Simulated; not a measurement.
The parent structure is Li2O2 (space group P6_3/mmc, No. 194; a = 3.123 Å, c = 7.565 Å; with O–O pairs, as in a peroxide).

One thing is altered: a negative pressure, −2 GPa.

Levels (PAW): PBEsol (420 eV, spin-orbit coupling left out); r2SCAN (500 eV, no spin-orbit coupling); HSE06 (420 eV, without spin-orbit coupling).

One geometry, relaxed with PBEsol, under each level:

```json
[
 {"level": "PBEsol", "band gap": "2.16 eV", "lowest conduction level above the VBM at special points": "Γ 2.16 eV; M 3.06 eV; A 3.33 eV; L 3.35 eV", "pressure": "-1.99 GPa"},
 {"level": "r2SCAN", "band gap": "2.86 eV", "lowest conduction level above the VBM at special points": "Γ 2.86 eV; M 3.78 eV; A 4.08 eV; L 4.12 eV", "pressure": "-2.17 GPa"},
 {"level": "HSE06", "band gap": "4.45 eV", "lowest conduction level above the VBM at special points": "Γ 4.45 eV; M 5.44 eV; A 5.77 eV", "pressure": "–"}
]
```

Single points use the geometry relaxed with PBEsol. Their cutoffs differ, which shifts pressures a little. The hybrid gap comes from the SCF mesh plus the semilocal run's edge points and a few special points and is an upper bound. Load acts through the strain it causes; cell and atoms are relaxed under it. Whether these cells are dynamically stable was not tested.
